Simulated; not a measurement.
Consider GaN in the zinc blende structure (space group F-43m, No. 216).

```xyz
2
Lattice="0.0000 2.2743 2.2743 2.2743 0.0000 2.2743 2.2743 2.2743 0.0000" Properties=species:S:1:pos:R:3 pbc="T T T"
N      3.4114     3.4114     3.4114
Ga     0.0000     0.0000     0.0000
```

The other end (x = 1) is AlN in the zinc blende structure (space group F-43m, No. 216): 10.67 Å³/atom, gap 3.31 eV; this end may not be an ambient phase.

Computed with PBE (plane waves to 420 eV, PAW, without spin-orbit coupling).

Al replaces a fraction x of Ga; each row is one arrangement (x, atoms in the cell, starting space group or random), fully relaxed.

One change was made to it. Results:

The mean first-shell distances amounts to Ga–N 1.969 Å (end compound 1.970 Å), Al–N 1.910 Å (end compound 1.907 Å); the gap character (in this cell's own zone, which can be folded) stays direct at Γ; the volume per atom shrinks by 0.285 Å³ to 11.48 Å³.

Task: Name the change that was made.
A. x(Al) = 0.5, 8 atoms, Pmn2_1
B. x(Al) = 0.25, 8 atoms, Pmm2
C. x(Al) = 0.333, 6 atoms, Imm2

Result: B, x(Al) = 0.25, 8 atoms, Pmm2. For comparison, the mean first-shell distances in the other runs: x(Al) = 0.5, 8 atoms, Pmn2_1 gives Ga–N 1.967 Å (end compound 1.970 Å), Al–N 1.909 Å (end compound 1.907 Å); x(Al) = 0.333, 6 atoms, Imm2 gives Ga–N 1.970 Å (end compound 1.970 Å), Al–N 1.906 Å (end compound 1.907 Å).

These are small ordered cells, not random alloys; other orderings at the same x differ. Whether these cells are dynamically stable was not tested. This is not the structure that GaN has at room temperature and ambient pressure. This is not the structure that AlN has at room temperature and ambient pressure. k-point labels follow each cell's own Brillouin zone.

The program is a first-principles code.
